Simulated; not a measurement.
Related cells compared by their work function (top / bottom face where they differ).

Cell A: a slab of Mo (bcc, Im-3m) cut along (110), 21 atoms, oblique cell of 6.32 × 5.48 Å (28.3 Å²), symmetry Cm within 0.02 Å, 10.3 Å thick under 16 Å of vacuum, in-plane vectors held at the crystal's; planes from bottom to top: Mo4 × 5 | F; added, foreign or displaced atoms, above the top plane: F bound to 3 Mo at 2.13–2.35 Å; spin state with PBE: run without spin, k-point mesh 9×10×1.
```
CELL_PARAMETERS angstrom
      6.32223     0.00000     0.00000
      3.16112     4.47049     0.00000
      0.00000     0.00000    26.18140
ATOMIC_POSITIONS crystal
  Mo 0.00108 0.99824 0.30882
  Mo 0.50073 0.99816 0.30882
  Mo 0.00031 0.49929 0.30860
  Mo 0.50093 0.49805 0.30841
  Mo 0.75084 0.49837 0.39005
  Mo 0.25070 0.49843 0.39004
  Mo 0.75030 0.99942 0.38998
  Mo 0.25089 0.99823 0.38968
  Mo 0.00070 0.99828 0.47591
  Mo 0.50092 0.99843 0.47591
  Mo 0.00110 0.49783 0.47557
  Mo 0.50007 0.49991 0.47570
  Mo 0.75344 0.49531 0.56199
  Mo 0.25136 0.49530 0.56200
  Mo 0.75271 0.99453 0.56065
  Mo 0.24956 0.00077 0.56189
  Mo 0.00977 0.97986 0.64482
  Mo 0.51030 0.97990 0.64484
  Mo 0.98451 0.53095 0.64520
  Mo 0.50871 0.48250 0.64075
  F  0.15857 0.18323 0.70102
```

Cell B: a slab of Mo (bcc, Im-3m) cut along (110), 6 atoms, oblique cell of 3.16 × 2.74 Å (7.1 Å²), symmetry Cm within 0.02 Å, 10.3 Å thick under 16 Å of vacuum, in-plane vectors held at the crystal's; planes from bottom to top: Mo × 5 | F; added, foreign or displaced atoms, above the top plane: F bound to 3 Mo at 2.10–2.30 Å; spin state with PBE: run without spin, k-point mesh 18×21×1.
```
CELL_PARAMETERS angstrom
      3.16112     0.00000     0.00000
      1.58056     2.23525     0.00000
      0.00000     0.00000    26.18140
ATOMIC_POSITIONS crystal
  Mo 0.00031 0.99946 0.30770
  Mo 0.49963 0.00072 0.38914
  Mo 0.99930 0.00138 0.47481
  Mo 0.50375 0.99232 0.56076
  Mo 0.02132 0.95757 0.64329
  F  0.35069 0.29855 0.70030
```

All numbers come from an electronic-structure code, plane waves with PAW, its PAW set soft_1, cutoff 420 eV, 500 eV for r2SCAN. The structures are at rest with PBE, within the held lattices; other levels are single points on them. Neutral cells; Fermi-Dirac smearing of at most 0.10 eV in the solids, energies taken to zero width. The lattices are those relaxed with PBE, so at other levels the solids can be strained, which adds to the spread. Larger cells are relaxed from a start prepared with the learned potential CHGNet till forces fall under 0.03 eV/Å, which some starts already meet. The structures are the rest points that the relaxations reached, not proven lowest. The d electrons get no Hubbard U. No correction for cell size. Spin-orbit coupling is left out. A dispersion term ran beside these levels; it doesn't touch the electrons. Vacuum level less Fermi level; the slabs are metallic.

Q: What does r2SCAN give for the work function (top / bottom face where they differ) of each cell (eV)?

A: 
```tsv
system	r2SCAN
A	4.66 / 4.55
B	5.82 / 4.58
```

With r2SCAN the top face's value of B exceeds that of A by 1.16 eV.

Q: Does the picture change with the functional?

A: 
| cell | PBE |
|---|---|
| A | 4.63 / 4.52 |
| B | 5.63 / 4.56 |

With PBE the top face's value of B exceeds that of A by 1 eV.
